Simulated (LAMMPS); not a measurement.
Surface tension of the liquid across the composition of Ag (fcc) with a share x of Ag sites Pd; each row has its own temperature.

Method: classical MD, pair style eam, the elements' _u3.eam files (universal-3 set of Foiles, Baskes and Daw), run in LAMMPS.

```json
[
 {"x": "0.25", "surface tension": "0.33 ± 0.02 N/m", "T (K)": "1660"},
 {"x": "0.5", "surface tension": "0.47 ± 0.03 N/m", "T (K)": "1840"},
 {"x": "0.75", "surface tension": "0.64 ± 0.03 N/m", "T (K)": "2020"}
]
```

Errors shown are sampling errors alone.
